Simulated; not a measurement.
A structure of Be 9R (hch) (a stacking that need not occur in nature) off equilibrium:

```
CELL_PARAMETERS angstrom
      2.23373     0.00000     0.00000
     -1.11686     1.93446     0.00000
      0.00000     0.00000    16.41447
ATOMIC_POSITIONS crystal
  Be 0.00000 0.00000 0.00000
  Be 0.66667 0.33333 0.11111
  Be 0.33333 0.66667 0.22222
  Be 0.66667 0.33333 0.33333
  Be 0.33333 0.66667 0.44444
  Be 0.00000 0.00000 0.55556
  Be 0.33333 0.66667 0.66667
  Be 0.00000 0.00000 0.77778
  Be 0.66667 0.33333 0.88889
```

Computed with PBE (plane waves to 420 eV, PAW). No spin–orbit coupling. Its k-point mesh 27×27×5, Fermi–Dirac width 0.1 eV.

Question: What forces act on the atoms (eV/Å, in the order given), and what is the pressure?

Answer: 
```json
[
 {"atom": "Be1", "Fx": "0.000", "Fy": "0.000", "Fz": "-0.118"},
 {"atom": "Be2", "Fx": "0.000", "Fy": "0.000", "Fz": "0.000"},
 {"atom": "Be3", "Fx": "0.000", "Fy": "0.000", "Fz": "0.118"},
 {"atom": "Be4", "Fx": "0.000", "Fy": "0.000", "Fz": "-0.118"},
 {"atom": "Be5", "Fx": "0.000", "Fy": "0.000", "Fz": "0.000"},
 {"atom": "Be6", "Fx": "0.000", "Fy": "0.000", "Fz": "0.118"},
 {"atom": "Be7", "Fx": "0.000", "Fy": "0.000", "Fz": "-0.118"},
 {"atom": "Be8", "Fx": "0.000", "Fy": "0.000", "Fz": "0.000"},
 {"atom": "Be9", "Fx": "0.000", "Fy": "0.000", "Fz": "0.118"}
]
```

Pressure: 0.13 GPa.
